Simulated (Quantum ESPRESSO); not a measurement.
A working Quantum ESPRESSO input for HoRh (Pm-3m, 2 atoms in the cell) (DFT, PBEsol, plane waves, SSSP 1.1.2 efficiency (PBE) pseudopotentials):

```fortran
&CONTROL
 calculation = 'scf'
 prefix = 'HoRh'
 outdir = './tmp/'
 pseudo_dir = './'
 tprnfor = .true.
 tstress = .true.
/
&SYSTEM
 ibrav = 0
 nat = 2
 ntyp = 2
 ecutwfc = 60
 ecutrho = 480
 occupations = 'smearing'
 smearing = 'fermi-dirac'
 degauss = 0.0099958
 nspin = 2
 starting_magnetization(2) = 0.190
 input_dft = 'pbesol'
/
&ELECTRONS
 conv_thr = 1.0d-9
 mixing_beta = 0.3
/
ATOMIC_SPECIES
Rh   102.9055  Rh_ONCV_PBE-1.0.oncvpsp.upf
Ho   164.9303  Ho.GGA-PBE-paw-v1.0.UPF
ATOMIC_POSITIONS {crystal}
Rh    0.5000000000    0.5000000000    0.5000000000
Ho    0.0000000000    0.0000000000    0.0000000000
K_POINTS {automatic}
8 8 8  0 0 0
CELL_PARAMETERS {angstrom}
   3.3770000000     0.0000000000     0.0000000000
   0.0000000000     3.3770000000     0.0000000000
   0.0000000000     0.0000000000     3.3770000000
```

The run converged in 23 iterations: free energy E − TS -14127.1213 eV; Fermi level (on the code's own zero) 18.57 eV; pressure -2.87 GPa; size of the cell's spin moment 3.79 μB; site moments (μB, in the program's spheres or projections) Rh 0.05, Ho 3.72. Each of these slips is then made, one at a time:

(1)
```diff
- ecutwfc = 60
- ecutrho = 480
```

(2)
```diff
+ tot_charge = 1
```

(3)
```diff
  input_dft = 'pbesol'
-/
 &ELECTRONS
```

How does each altered input end?


(1) No plane-wave cutoff. The program stopped before any SCF iteration.
```
Error in routine set_cutoff (1):
ecutwfc not set
```

(2) An unintended net charge. The run converged in 30 iterations without an error; against the sound input the pressure goes from -2.87 to -94.01 GPa and the size of the net moment goes from 1.90 to 2.06 μB/atom. The pressure of a charged cell depends on the uniform compensating background and the code's zero of potential, so this jump is no physical response of the crystal.

(3) A namelist without its closing slash. The program stopped before any SCF iteration.
```
Error in routine  read_namelists (1):
bad line in namelist &system: "&ELECTRONS" (error could be in the previous line)
```

The starting cell comes from a database of published, mostly measured structures (it also holds non-ambient and calculated ones), without a prior relaxation at this level. With one magnetic atom in the cell only a parallel order is possible. With U or open f shells several self-consistent states can exist. The f electrons are in the valence without U or exact exchange, which can misplace them near the Fermi level. Spin-orbit terms, which matter for f shells, are left out.

Left out of this page: 4 runs of the series outside the window shown, repeating another row's setting, or not comparable.
